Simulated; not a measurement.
The reference is an 8-atom supercell of CoSi (space group P2_13, No. 198; a = 4.386 Å; non-magnetic) at its relaxed geometry.

Method: PBEsol (PAW, no spin-orbit coupling), earlier PAW set.

Base values:

- Pressure: 0.0 GPa
- Mean distance from the defect site to its nearest host atoms: 2.31 Å

The change: a neutral Co vacancy, atoms relaxed at fixed cell, starting from a slightly rattled geometry.

Q: What happens to the pressure, mean distance from the defect site to its nearest host atoms and largest displacement of a host atom from its site in the perfect cell?

A: The pressure goes from zero to -7.4 GPa; the mean distance from the defect site to its nearest host atoms decreases by 0.06 Å to 2.25 Å; the largest displacement of a host atom from its site in the perfect cell is 0.08 Å.

The magnetic state is the one reached from the starting moments; the real material's order can differ, and small cells can't hold many antiferromagnetic ones. The cell is small, so the values are those of an ordered compound at a high defect concentration; dilute-limit values will differ. Starting moments died away, wholly or in part, for Co vacancy and the base; another magnetic solution may exist. Spin-polarised in the final run: Co vacancy; the other runs are not. The defect cell is spin-polarised and ends with 0.0 μB.
